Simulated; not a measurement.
Base system: Rb2TlRhF6 (space group Fm-3m, No. 225; a cell from a computed database, its experimental status unchecked).

```xyz
10
Lattice="0.0000 4.5484 4.5484 4.5484 0.0000 4.5484 4.5484 4.5484 0.0000" Properties=species:S:1:pos:R:3 pbc="T T T"
Rb     2.2742     2.2742     2.2742
Rb     6.8226     6.8226     6.8226
Tl     4.5484     4.5484     4.5484
Rh     0.0000     0.0000     0.0000
F      4.5484     4.5484     1.9859
F      4.5484     4.5484     7.1109
F      1.9859     4.5484     4.5484
F      7.1109     4.5484     4.5484
F      4.5484     1.9859     4.5484
F      4.5484     7.1109     4.5484
```

The values are results of r2SCAN, PAW, 500 eV (without spin-orbit coupling), earlier PAW set, not measurements.

For the base:

Smallest direct gap: 2.61 eV
Lattice parameter a: 9.097 Å

Now apply this change: hydrostatic tension (pressure −1 GPa).

### Question
Estimate the effect on the smallest direct gap.

### Answer
The smallest direct gap drops by 0.03 eV to 2.58 eV.

### Question
Estimate the effect on the lattice parameter a.

### Answer
The lattice parameter a rises by 0.078 Å to 9.175 Å.

### Question
What is the mean deformation potential ΔEg/Δln V of the fundamental (indirect) gap over this change?

### Answer
The mean deformation potential ΔEg/Δln V of the fundamental (indirect) gap is -1.2 eV.

Spin-orbit coupling, missing from the scalar runs, can matter with Tl. Load acts through the strain it causes; cell and atoms are relaxed under it. No phonon test of stability was made.
